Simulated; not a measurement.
CaF2-ML on GaS (facing F atop S, held by symmetry; CaF2-ML a predicted or substrate-bound sheet, here free; layers strained to one cell), space group P3m1.

The geometry comes from a PBE+D3(BJ) relaxation.

```
CELL_PARAMETERS angstrom
      3.59134     0.00000     0.00000
     -1.79567     3.11019     0.00000
      0.00000     0.00000    27.64000
ATOMIC_POSITIONS crystal
  S  0.66667 0.33333 0.32191
  Ga 0.33333 0.66667 0.36144
  Ga 0.33333 0.66667 0.45007
  S  0.66667 0.33333 0.48960
  F  0.66667 0.33333 0.61043
  Ca 0.00000 0.00000 0.64497
  F  0.33333 0.66667 0.67982
```

Method: HSE06 (plane waves to 420 eV, PAW). Scalar-relativistic, without spin–orbit coupling. Its k-point mesh 9×9×1, Fermi–Dirac width 0.01 eV. HSE06 ran on meshes of its own (9×9×1); its edges and gaps are taken over the mesh and over extra points off it, mostly where PBE has its edges. A dipole correction is on.

### Question
List the levels next to the gap at (0.111, 0.111, 0.000) of this 1×1 cell's own zone, from the top of the valence band (the table ends after a fixed count of bands, which can cut a degenerate set).

### Answer
```
band  E − E_v (eV)
----  ------------
v4          -2.353
v3          -1.616
v2          -1.430
v1           0.000
c1           4.883
c2           5.074
c3           5.971
c4           6.332
```
